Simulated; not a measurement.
rock salt NaI, (110) cell, strained to KCl (held in plane at the lattice of KCl): strain -2.30 and -2.30 % in plane, +1.85 % along the normal after relaxing.

```xyz
4
Lattice="4.5113 0.0000 0.0000 0.0000 6.3800 0.0000 0.0000 0.0000 4.7028" Properties=species:S:1:pos:R:3 pbc="T T T"
Na     0.0000     0.0000     0.0000
I      0.0000     3.1900     0.0000
Na     2.2557     3.1900     2.3514
I      2.2557     0.0000     2.3514
```

Methods: PBE (plane waves to 420 eV, PAW); r2SCAN (plane waves to 500 eV, PAW); PBE with spin-orbit coupling (plane waves to 420 eV, PAW); HSE06 (plane waves to 420 eV, PAW). Geometries and values that name no level are of the first. Values not marked SOC have no spin–orbit coupling; PBE gaps are too small against experiment. Its k-point mesh 7×5×7, Fermi–Dirac width 0.01 eV. HSE06 ran on meshes of its own (5×3×4); its edges and gaps are taken over the mesh and over extra points off it, mostly where PBE has its edges.

All levels ran on one geometry.

```
level     mesh  gap (eV)  valence edge over the mean potential (eV)  conduction edge (eV)
-------  -----  --------  -----------------------------------------  --------------------
PBE      7×5×7      3.54                                      -1.11                  2.44
r2SCAN   7×5×7      4.33                                      -1.43                  2.89
HSE06    5×3×4         …                                          …                     …
PBE+SOC  7×5×7      3.25                                      -0.81                  2.44
```

Task: What belongs in the gaps?

Result: 
- HSE06, gap (eV): 4.57
- HSE06, valence edge over the mean potential (eV): -1.80
- HSE06, conduction edge (eV): 2.77
